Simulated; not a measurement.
**Mo2N, element substitutions**

Start from Mo₂N (space group R-3m, No. 166; a = 2.874 Å, c = 14.777 Å (hexagonal axes); a cell from a computed database, its experimental status unchecked).

Each row replaces one element on all its sites; cell and atoms are relaxed.

All numbers come from PBEsol, spin-orbit coupling left out.

```json
[
 {"variant": "base", "c/a ratio": "5.142", "volume per atom": "11.74 Å³"},
 {"variant": "N → Bi", "c/a ratio": "6.369", "volume per atom": "19.98 Å³"},
 {"variant": "Mo → B", "c/a ratio": "4.503", "volume per atom": "6.17 Å³"},
 {"variant": "N → F", "c/a ratio": "5.292", "volume per atom": "14.53 Å³"}
]
```

Whether these cells are dynamically stable was not tested. As relaxed here, BiMo2, B2N and Mo2F are hypothetical phases, not in the database extracts checked. No Hubbard U is applied. All final runs are without spin polarisation. An odd electron count without spin: BiMo2, Mo2N, B2N and Mo2F. BiMo2 changed shape or symmetry markedly on relaxing and may have left the parent's structure type.
